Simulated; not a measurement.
**Short convergence ladders for the (001) slab of Nb2C (cut from a parent of space group no. 164; 6 atoms in the cell)**

```yaml
crystal:
  lattice:
    - [3.13263, 0.00000, 0.00000]
    - [-1.56631, 2.71293, 0.00000]
    - [0.00000, 0.00000, 21.46939]
  atoms:
    - { symbol: Nb, position: [0.66667, 0.33333, 0.32605] }
    - { symbol: Nb, position: [0.33333, 0.66667, 0.44243] }
    - { symbol: C, position: [0.00000, 0.00000, 0.38424] }
    - { symbol: Nb, position: [0.66667, 0.33333, 0.55757] }
    - { symbol: Nb, position: [0.33333, 0.66667, 0.67395] }
    - { symbol: C, position: [0.00000, 0.00000, 0.61576] }
```

Base method: PBEsol, default PAW files made with PBE (plane waves).

Base settings: basis.ecutwfc = 420 eV; kpoints.mp_grid.grid = 11 11 1; hamiltonian.xc = pbesol; hamiltonian.pseudopotentials = {kind: paw} (the program's default PAW files); scf.occupations.method = gaussian; scf.occupations.width = 0.1 eV.

The count of work is k-points × plane waves × bands × iterations; it is no time. 

**The vacuum**

The mesh stays at the base's, so the ladder's end is converged at best in this setting alone.

Only quantities that move along the ladder and can be compared are tabulated.

| vacuum between outermost atoms (Å) | free energy less the last step's (meV/atom) | largest difference of a force vector from the last step's (eV/Å) | count of work / last |
|---|---|---|---|
| 3.0 | -367.45 | 2.218 | 0.21 |
| 4.0 | -132.82 | 1.096 | 0.27 |
| 5.0 | -32.84 | 0.366 | 0.33 |
| 6.0 | -4.42 | 0.053 | 0.36 |
| 7.0 | -0.52 | 0.007 | 0.43 |
| 8.0 | -0.07 | 0.002 | 0.41 |
| 10.0 | 0.00 | 0.000 | 0.47 |
| 12.0 | 0.00 | 0.000 | 0.52 |
| 14.0 | 0.00 | 0.000 | 0.57 |
| 17.0 | 0.00 | 0.000 | 0.65 |
| 20.0 | 0.00 | 0.000 | 0.73 |
| 25.0 | 0.00 | 0.000 | 0.86 |
| 30.0 | 0.00 | 0.000 | 1.0 |

Smallest vacuum between outermost atoms (Å) that holds the forces within 0.02 eV/Å of the last step, with all finer ones: 7.0, at 0.43 of the last step's count of work; the step before is off by 0.053 eV/Å.

Smallest vacuum between outermost atoms (Å) that holds the free energy within 2 meV/atom of the last step, with all finer ones: 7.0, at 0.43 of the last step's count of work; the step before is off by 4.4 meV/atom.

**The plane-wave cutoff**

The mesh stays at the base's, so the ladder's end is converged at best in this setting alone.

Only quantities that move along the ladder and can be compared are tabulated.

```csv
basis.ecutwfc,free energy less the last step's (meV/atom),largest difference of a force vector from the last step's (eV/Å),count of work / last
210 eV,1423.72,0.452,0.13
250 eV,421.42,0.109,0.16
295 eV,90.50,0.076,0.21
355 eV,10.41,0.011,0.27
420 eV,1.38,0.002,0.35
505 eV,0.31,0.001,0.46
630 eV,0.12,0.000,0.64
840 eV,0.00,0.000,1.0
```

Coarsest basis.ecutwfc that holds the forces within 0.02 eV/Å of the last step, with all finer ones: 355 eV, at 0.27 of the last step's count of work; the step before is off by 0.076 eV/Å.

Coarsest basis.ecutwfc that holds the free energy within 5 meV/atom of the last step, with all finer ones: 420 eV, at 0.35 of the last step's count of work; the step before is off by 10 meV/atom.

**The depth of the slab**

On a (001) slab of Nb2C (cut from a parent of space group no. 164; 3 atoms in the cell), and deeper slabs.

Surface energy = (E_slab − N e_bulk)/2A, with e_bulk from the bulk crystal on its finest mesh (715 k-points); errors per atom of slab and bulk, whose meshes differ, grow with N. The bulk cell stands at -5.2 GPa at this level, so the slab is strained in the plane.

The mesh stays at the base's, so the ladder's end is converged at best in this setting alone.

Only quantities that move along the ladder and can be compared are tabulated.

```tsv
atoms	unrelaxed surface energy (J/m²)	count of work / last
3	2.649	0.056
6	2.682	0.14
9	2.668	0.29
12	2.660	0.46
15	2.656	0.73
18	2.653	1.0
```

Smallest size that holds the unrelaxed surface energy within 0.02 J/m² of the last step, with all finer ones: 9, at 0.29 of the last step's count of work; the step before is off by 0.029 J/m².

On the base run: the starting cell comes from a database of computed structures (which also holds hypothetical and non-ambient phases and stackings), without a prior relaxation at this level. The slab is cut from that crystal, and its faces are unrelaxed. Its lattice was rescaled by up to half a per cent. Spin polarisation is off. In the base run, forces exceed 1 eV/Å.

Left out of this page: 1 run of the series outside the window shown, repeating another row's setting, or not comparable.

Keys are those of the program.
